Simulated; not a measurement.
# MgTe: pressure series

The reference is MgTe in the wurtzite structure (space group P6_3mc, No. 186; a = 4.561 Å, c = 7.413 Å).

Cell and atoms are relaxed at each pressure.

Calculations: PBEsol, no SOC, earlier PAW set.

Notes on the quantities. enthalpy: H = E + PV relative to the base's energy.

| case | volume per atom | enthalpy | band gap |
|---|---|---|---|
| base | 33.38 Å³ | – | 2.39 eV |
| pressure −2 GPa | 35.56 Å³ | -0.43 eV/atom | 2.12 eV |
| pressure −1 GPa | 34.39 Å³ | -0.21 eV/atom | 2.26 eV |
| pressure 1.8 GPa | 31.90 Å³ | +0.37 eV/atom | 2.59 eV |
| pressure 4.2 GPa | 30.34 Å³ | +0.83 eV/atom | 2.82 eV |
| pressure 9 GPa | 28.05 Å³ | +1.70 eV/atom | 2.93 eV |
| pressure 18 GPa | 23.95 Å³ | +3.08 eV/atom | 0.72 eV |
| pressure 30 GPa | 21.72 Å³ | +4.78 eV/atom | 0.64 eV |
| pressure 45 GPa | 19.83 Å³ | +6.72 eV/atom | 0.37 eV |
| pressure 60 GPa | 18.47 Å³ | +8.51 eV/atom | 0.14 eV |

From pressure 30 GPa on, the axis ratios lie over 15 % from the base's, so the cell there is far from its starting form. Spin-orbit coupling, missing from the scalar runs, can matter with Te. Load acts through the strain it causes; cell and atoms are relaxed under it. No phonon test of stability was made. Tetrahedral semiconductors of this kind turn to denser phases somewhere between about 1 and 50 GPa; those were not computed, so compressed cells here can lie past the real transition. Along this pressure series the structure jumps between pressure 9 GPa and pressure 18 GPa; cells beyond that are another form of it. The zero or small gap of MgTe under pressure 60 GPa can change with the level of theory.
